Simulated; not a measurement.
A computed series for Li2S: response to strain

Take Li2S in the anti-fluorite structure (space group Fm-3m, No. 225; a = 5.706 Å) as the base.

Strains are applied to the cell and any free atomic positions relax.

Computed with plane-wave PAW DFT at the PBE level (unnamed code 420 eV), no SOC.

Notes on the quantities. hole mass: degenerate bands, along [100].

```tsv
variant	hole mass	width of the top valence band	smallest direct gap
base	0.48, 0.96, 0.96 mₑ (at Γ)	1.74 eV	4.25 eV
isotropic strain −2.50 %	0.49, 0.89, 0.89 mₑ (at Γ)	1.95 eV	4.65 eV
isotropic strain −2.00 %	0.49, 0.90, 0.90 mₑ (at Γ)	1.91 eV	(withheld)
isotropic strain −1.50 %	0.48, 0.92, 0.92 mₑ (at Γ)	1.87 eV	4.48 eV
isotropic strain −1.00 %	0.48, 0.93, 0.93 mₑ (at Γ)	1.82 eV	4.40 eV
isotropic strain +0.50 %	0.48, 0.98, 0.98 mₑ (at Γ)	1.71 eV	4.17 eV
isotropic strain +1.00 %	0.48, 1.00, 1.00 mₑ (at Γ)	1.67 eV	4.10 eV
isotropic strain +1.50 %	0.48, 1.0, 1.0 mₑ (at Γ)	1.63 eV	4.02 eV
isotropic strain +2.50 %	0.48, 1.0, 1.0 mₑ (at Γ)	1.56 eV	(withheld)
isotropic strain +3.00 %	(withheld)	1.53 eV	3.81 eV
```

Task: Some entries are withheld; estimate them.

Result: 
- isotropic strain −2.00 %, smallest direct gap: 4.56 eV
- isotropic strain +2.50 %, smallest direct gap: 3.88 eV
- isotropic strain +3.00 %, hole mass: 0.48, 1.1, 1.1 mₑ (at Γ)

Masses are band curvatures over ±0.01 Å⁻¹ around the edge. Whether these cells are dynamically stable was not tested.
